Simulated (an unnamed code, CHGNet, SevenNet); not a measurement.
CsGeI3 (R3m, No. 160; start COD 4123710): properties by level of theory

```csv
level (code),lattice parameter a (Å),c axis length (Å)
CHGNet 0.3.0 (CHGNet),8.549,12.387
CHGNet-r²SCAN (CHGNet),8.426,11.875
SevenNet-0 (SevenNet),8.554,10.702
SevenNet-l3i5 (SevenNet),8.500,10.822
PBEsol (unnamed code),8.260,10.339
r²SCAN (unnamed code),8.450,10.841
```

Caveats: the relaxation could not lower the start's symmetry, so the cell can be a saddle point above a distorted one (CHGNet 0.3.0, CHGNet-r²SCAN, SevenNet-0, SevenNet-l3i5, PBEsol, r²SCAN). The unnamed code's density-functional and Hartree–Fock values are scalar-relativistic unless marked +SOC, with PAW data made under PBE.

Computed values are for the static lattice.

The unnamed code is a quantum-chemistry and plane-wave program.
